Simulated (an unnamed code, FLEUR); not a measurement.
An unnamed-code input for a self-consistent single point of LiNiS₂ (P2/c, 8 atoms in the cell) (DFT, PBEsol, without spin polarization, plane waves, PAW files made with PBE):

Unnamed-code input:
```yaml
crystal:
  lattice:
    - [5.772621, 0.000000, 0.000000]
    - [0.000000, 3.433781, 0.000000]
    - [-0.008285, 0.000000, 5.948266]
  atoms:
    - { symbol: Li, position: [0.500000, 0.257850, 0.750000] }
    - { symbol: Li, position: [0.500000, 0.742150, 0.250000] }
    - { symbol: Ni, position: [0.000000, 0.746240, 0.250000] }
    - { symbol: Ni, position: [0.000000, 0.253760, 0.750000] }
    - { symbol: S, position: [0.211310, 0.246670, 0.418690] }
    - { symbol: S, position: [0.788690, 0.753330, 0.581310] }
    - { symbol: S, position: [0.788690, 0.246670, 0.081310] }
    - { symbol: S, position: [0.211310, 0.753330, 0.918690] }
basis:
  ecutwfc: 420.0
kpoints:
  mp_grid:
    grid: [4, 7, 4]
hamiltonian:
  xc: pbesol
  pseudopotentials:
    paw: { folder: ./paw }
    kind: paw
scf:
  occupations:
    method: gaussian
    width: 0.136
output:
  forces: true
  eigenvalues: true
  stress: true
```

Q: Write the same calculation as an input for FLEUR.

A: This is the input that was run; spellings and numerical settings could be chosen otherwise.

Input of the input generator:

```
scf LiNiS2
&input film=f /
5.7726210000 0.0000000000 0.0000000000
0.0000000000 3.4337810000 0.0000000000
-0.0082850000 0.0000000000 5.9482660000
1.8897261246
1.0 1.0 1.0

8
3 0.5000000000 0.2578500000 0.7500000000
3 0.5000000000 0.7421500000 0.2500000000
28 0.0000000000 0.7462400000 0.2500000000
28 0.0000000000 0.2537600000 0.7500000000
16 0.2113100000 0.2466700000 0.4186900000
16 0.7886900000 0.7533300000 0.5813100000
16 0.7886900000 0.2466700000 0.0813100000
16 0.2113100000 0.7533300000 0.9186900000

&comp jspins=1 /
&exco xctyp='PBEs' /
&kpt div1=4 div2=7 div3=4 gamma=t /
&end /
```

```xml
<?xml version="1.0" encoding="UTF-8" standalone="no"?>
<fleurInput fleurInputVersion="0.39">
   <comment>
      scf LiNiS2                                                                                          
   </comment>
   <calculationSetup>
      <cutoffs Kmax="4.1" Gmax="16.4" GmaxXC="16.4" numbands="0"/>
      <scfLoop itmax="60" minDistance="0.00001" maxIterBroyd="15" imix="Anderson" alpha="0.05" precondParam="0.0" spinf="2.0"/>
      <coreElectrons ctail="T" frcor="F" kcrel="0" coretail_lmax="0"/>
      <xcFunctional name="PBEs" relativisticCorrections="F"/>
      <magnetism jspins="1"/>
      <soc l_soc="F" theta="0.0" phi="0.0" spav="F"/>
      <expertModes spex="0" secvar="F"/>
      <geometryOptimization l_f="T" forcealpha="1.0" forcemix="BFGS" epsdisp="0.00001" epsforce="0.00001"/>
      <ldaU l_linMix="F" mixParam="0.05" spinf="1.0"/>
   </calculationSetup>
   <cell>
      <bzIntegration valenceElectrons="58.0" mode="gauss" fermiSmearingEnergy="0.00499791">
         <kPointListSelection listName="default-1"/>
         <!-- k-points included here -->
         <xi:include xmlns:xi="http://www.w3.org/2001/XInclude" href="kpts.xml"> </xi:include>
      </bzIntegration>
      <!-- symmetry operations included here -->
      <xi:include xmlns:xi="http://www.w3.org/2001/XInclude" href="sym.xml"> </xi:include>
      <bulkLattice scale="1.0">
         <bravaisMatrix>
            <row-1>   10.9086727111145763     0.0000000000000000     0.0000000000000000</row-1>
            <row-2>    0.0000000000000000     6.4889056618551129     0.0000000000000000</row-2>
            <row-3>   -0.0156563809423110     0.0000000000000000    11.2405936562699438</row-3>
         </bravaisMatrix>
      </bulkLattice>
   </cell>
   <atomSpecies>
      <species name="Lithium (Li)" element="Li" atomicNumber="3">
         <mtSphere radius="2.68" gridPoints="925" logIncrement="0.011"/>
         <atomicCutoffs lmax="10" lnonsphr="8"/>
         <electronConfig flipSpins="F">
            <coreConfig>(1s1/2)</coreConfig>
            <valenceConfig>(2s1/2)</valenceConfig>
            <stateOccupation state="(2s1/2)" spinUp="0.5" spinDown="0.5"/>
         </electronConfig>
         <energyParameters s="2" p="2" d="3" f="4"/>
      </species>
      <species name="Nickel (Ni)" element="Ni" atomicNumber="28">
         <mtSphere radius="2.48" gridPoints="857" logIncrement="0.014"/>
         <atomicCutoffs lmax="10" lnonsphr="8"/>
         <electronConfig flipSpins="F">
            <coreConfig>(1s1/2) (2s1/2) (2p1/2) (2p3/2) (3s1/2)</coreConfig>
            <valenceConfig>(3p1/2) (3p3/2) (4s1/2) (3d3/2) (3d5/2)</valenceConfig>
            <stateOccupation state="(3d3/2)" spinUp="1.6" spinDown="1.6"/>
            <stateOccupation state="(3d5/2)" spinUp="2.4" spinDown="2.4"/>
         </electronConfig>
         <energyParameters s="4" p="4" d="3" f="4"/>
         <lo type="SCLO" l="1" n="3" eDeriv="0"/>
      </species>
      <species name="Sulfur (S)" element="S" atomicNumber="16">
         <mtSphere radius="1.62" gridPoints="559" logIncrement="0.02"/>
         <atomicCutoffs lmax="6" lnonsphr="4"/>
         <electronConfig flipSpins="F">
            <coreConfig>(1s1/2) (2s1/2) (2p1/2) (2p3/2)</coreConfig>
            <valenceConfig>(3s1/2) (3p1/2) (3p3/2)</valenceConfig>
            <stateOccupation state="(3p1/2)" spinUp="0.6666666666667" spinDown="0.6666666666667"/>
            <stateOccupation state="(3p3/2)" spinUp="1.3333333333333" spinDown="1.3333333333333"/>
         </electronConfig>
         <energyParameters s="3" p="3" d="3" f="4"/>
      </species>
   </atomSpecies>
   <atomGroups>
      <atomGroup species="Lithium (Li)">
         <relPos label="                   1">1.000/2.000 .2578500000 -1.000/4.000</relPos>
         <relPos label="                   2">1.000/2.000 -.2578500000 1.000/4.000</relPos>
         <force calculate="T" relaxXYZ="TTT"/>
      </atomGroup>
      <atomGroup species="Nickel (Ni)">
         <relPos label="                   3">.0000000000 -.2537600000 1.000/4.000</relPos>
         <relPos label="                   4">.0000000000 .2537600000 -1.000/4.000</relPos>
         <force calculate="T" relaxXYZ="TTT"/>
      </atomGroup>
      <atomGroup species="Sulfur (S)">
         <relPos label="                   5">.2113100000 .2466700000 .4186900000</relPos>
         <relPos label="                   6">-.2113100000 -.2466700000 -.4186900000</relPos>
         <relPos label="                   7">-.2113100000 .2466700000 .0813100000</relPos>
         <relPos label="                   8">.2113100000 -.2466700000 -.0813100000</relPos>
         <force calculate="T" relaxXYZ="TTT"/>
      </atomGroup>
   </atomGroups>
   <output dos="F" band="F" slice="F">
      <checks vchk="F" cdinf="F"/>
      <bandDOS minEnergy="-.5*Htr" maxEnergy="0.5*Htr" sigma="0.015" storeEVData="T"/>
      <vacuumDOS vacdos="F" integ="F" star="F" nstars="0" locx1="0.0" locy1="0.0" locx2="0.0" locy2="0.0" nstm="0" tworkf="0.0"/>
      <unfoldingBand unfoldBand="F" supercellX="1" supercellY="1" supercellZ="1"/>
      <plotting iplot="0" polar="F">
         <plot TwoD="T" vec1="  1.0  0.0  0.0" vec2="  0.0  1.0  0.0" vec3="  0.0  0.0  1.0" zero="  0.0  0.0  0.0" file="plot"/>
      </plotting>
      <chargeDensitySlicing numkpt="0" minEigenval="0.0" maxEigenval="0.0" nnne="0" pallst="F"/>
      <specialOutput eonly="F"/>
      <magneticCircularDichroism mcd="F" energyLo="-10.0" energyUp="0.0"/>
   </output>
  <!-- We include the file relax.xml here to enable relaxations (see documentation) -->
  <xi:include xmlns:xi="http://www.w3.org/2001/XInclude" href="relax.xml"> <xi:fallback/> </xi:include>
</fleurInput>
```

Basis, cutoffs, solver keys and any potentials are the target program's own. This input uses DFT, PBEsol, all-electron FLAPW (FLEUR), scalar-relativistic valence. It gives the energy and forces, but not the stress that the unnamed-code input also asks for.

The starting cell comes from a database of computed structures (which also holds hypothetical and non-ambient phases and stackings), without a prior relaxation at this level. Its lattice was rescaled by a random factor within 2.5 % of one.
